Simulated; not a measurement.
This concerns the energy change from cell B to cell A (2 Ga replaced by Al). Reaction: cell B + 2 Al (fcc) → cell A + 2 Ga (Cmce). A negative value means that the right-hand side lies lower.

Cell A: a periodic stack of composition Al16Ga6As9, 3.98 g/cm³, strained in plane, with a, b and their angle held at those of Al (fcc, Fm-3m); spin state with PBE: run without spin, k-point mesh 9×9×1.
```
CELL_PARAMETERS angstrom
      4.04111     0.00000     0.00105
      0.00000     4.04111    -0.00105
      2.03062    -2.03062    38.96629
ATOMIC_POSITIONS crystal
  As 0.00238 0.99788 0.99670
  Al 0.48254 0.01730 0.03598
  As 0.46435 0.53582 0.07262
  Ga 0.94544 0.55457 0.11001
  As 0.92686 0.07322 0.14696
  Ga 0.40821 0.09167 0.18399
  As 0.38986 0.61031 0.22096
  Ga 0.87115 0.62879 0.25796
  As 0.85249 0.14744 0.29495
  Ga 0.33384 0.16610 0.33194
  As 0.31536 0.68481 0.36894
  Ga 0.79672 0.70316 0.40591
  As 0.77827 0.22180 0.44294
  Ga 0.25962 0.24039 0.47988
  As 0.24087 0.75930 0.51728
  Al 0.72235 0.77749 0.55392
  As 0.70293 0.29733 0.59320
  Al 0.18077 0.31878 0.63794
  Al 0.67810 0.82202 0.64409
  Al 0.65336 0.34664 0.69327
  Al 0.15483 0.84510 0.69047
  Al 0.12837 0.37163 0.74322
  Al 0.62838 0.87164 0.74323
  Al 0.60229 0.39778 0.79542
  Al 0.10283 0.89724 0.79447
  Al 0.07668 0.42332 0.84668
  Al 0.57669 0.92333 0.84667
  Al 0.55015 0.44977 0.89943
  Al 0.05169 0.94831 0.89663
  Al 0.02383 0.47572 0.95196
  Al 0.52707 0.97305 0.94581
```

Cell B: a periodic stack of composition Al14Ga8As9, 4.19 g/cm³, strained in plane, with a, b and their angle held at those of Al (fcc, Fm-3m); spin state with PBE: run without spin, k-point mesh 9×9×1.
```yaml
crystal:
  lattice:
    - [4.04111, 0.00000, 0.00084]
    - [0.00000, 4.04111, -0.00084]
    - [2.02858, -2.02858, 39.06716]
  atoms:
    - { symbol: As, position: [0.00314, 0.99716, 0.99508] }
    - { symbol: Ga, position: [0.48242, 0.01728, 0.03609] }
    - { symbol: As, position: [0.46403, 0.53602, 0.07324] }
    - { symbol: Ga, position: [0.94526, 0.55470, 0.11042] }
    - { symbol: As, position: [0.92662, 0.07328, 0.14729] }
    - { symbol: Ga, position: [0.40805, 0.09174, 0.18425] }
    - { symbol: As, position: [0.38970, 0.61030, 0.22114] }
    - { symbol: Ga, position: [0.87108, 0.62880, 0.25805] }
    - { symbol: As, position: [0.85243, 0.14738, 0.29495] }
    - { symbol: Ga, position: [0.33385, 0.16603, 0.33184] }
    - { symbol: As, position: [0.31535, 0.68465, 0.36876] }
    - { symbol: Ga, position: [0.79679, 0.70300, 0.40564] }
    - { symbol: As, position: [0.77833, 0.22157, 0.44261] }
    - { symbol: Ga, position: [0.25975, 0.24021, 0.47948] }
    - { symbol: As, position: [0.24107, 0.75898, 0.51666] }
    - { symbol: Ga, position: [0.72233, 0.77737, 0.55380] }
    - { symbol: As, position: [0.70221, 0.29809, 0.59482] }
    - { symbol: Al, position: [0.18051, 0.31925, 0.63849] }
    - { symbol: Al, position: [0.67797, 0.82223, 0.64418] }
    - { symbol: Al, position: [0.65316, 0.34694, 0.69362] }
    - { symbol: Al, position: [0.15461, 0.84541, 0.69078] }
    - { symbol: Al, position: [0.12832, 0.37179, 0.74335] }
    - { symbol: Al, position: [0.62831, 0.87181, 0.74340] }
    - { symbol: Al, position: [0.60235, 0.39785, 0.79544] }
    - { symbol: Al, position: [0.10290, 0.89730, 0.79446] }
    - { symbol: Al, position: [0.07684, 0.42327, 0.84655] }
    - { symbol: Al, position: [0.57686, 0.92326, 0.84650] }
    - { symbol: Al, position: [0.55046, 0.44956, 0.89912] }
    - { symbol: Al, position: [0.05199, 0.94811, 0.89628] }
    - { symbol: Al, position: [0.02430, 0.47546, 0.95141] }
    - { symbol: Al, position: [0.52728, 0.97292, 0.94572] }
```

Reference: Ga (Cmce), 4 atoms in the cell, k-point mesh 16×16×14 on the run's own vectors. Conventional cell: a = 4.591 Å, b = 7.735 Å, c = 4.577 Å, α = β = γ = 90.00°.

Reference: Al (fcc, Fm-3m), 2 atoms in the cell, the relaxed perfect crystal repeated, atoms not moved again, k-point mesh 9×9×18 on the run's own vectors.

Computed with an electronic-structure code (plane waves, PAW), the program's default PAW set, cutoff 420 eV, 500 eV for r2SCAN. The structures are at rest with PBE, within the held lattices; other levels are single points on them. Neutral cells; Fermi-Dirac smearing of at most 0.10 eV in the solids, energies taken to zero width. The lattices are those relaxed with PBE or held as stated, so at other levels the solids can be strained, which adds to the spread. Larger cells are relaxed from a start prepared with the learned potential CHGNet, on a coarser mesh till forces fall under 0.03 eV/Å, which some starts already meet. A dispersion term (D3(BJ), or D4 for r2SCAN) was computed beside these levels and is taken off wherever the name lacks it. The PAW files were made for PBE and serve at the other functionals too. Space groups of crystals are read within 0.01 Å. Static lattices, no vibrational contributions. No structure search was made; lower ones may exist. Values are for these cell sizes. Cell A has symmetry I-4m2 within 0.02 Å and got no random move, so less symmetric positions, which may lie lower, weren't tried. Cell B has symmetry I-4m2 within 0.02 Å and got no random move, so less symmetric positions, which may lie lower, weren't tried.

Problem. Estimate the value that PBE returns for this input.

Solution. -0.31 eV, for cell B + 2 Al (fcc) → cell A + 2 Ga (Cmce).

Problem. List the value at the remaining levels and say how far they part.

Solution. 
| Level | value (eV) | less PBE |
|---|---|---|
| r2SCAN | -0.46 | -0.15 |

The levels shown span 0.15 eV, from r2SCAN (-0.46) to PBE (-0.31).

The program is an electronic-structure code.
